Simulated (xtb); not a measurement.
xtb 6.7.1, GFN1-xTB: Mg(OH)(hfac)(dme), 33 atoms. The geometry is a generated start, not checked to be a minimum at this level.

```
Property                  Result
-----------------  -------------
run flags                 --grad
method                  GFN1-xTB
--acc                1 (default)
--etemp (K)        300 (default)
basis functions              108
valence electrons            122
```

One run each on 1 thread. Values of broydamp tried: 0.02, 0.05, 0.1, 0.2, 0.4 (default), 0.6, 0.8, 1.

Q: Predict the course of the SCC iterations along this series.

A: Fewest SCC iterations, within one of each other: 0.4 (default) with 11, 0.6 with 12. The count rises to 19 at 0.02. All converge to one solution.

```
broydamp       SCC iterations            end
-------------  --------------  -------------
0.02                       19  same solution
0.05                       17  same solution
0.1                        15  same solution
0.2                        13  same solution
0.4 (default)              11  same solution
0.6                        12  same solution
0.8                        14  same solution
1                          15  same solution
```
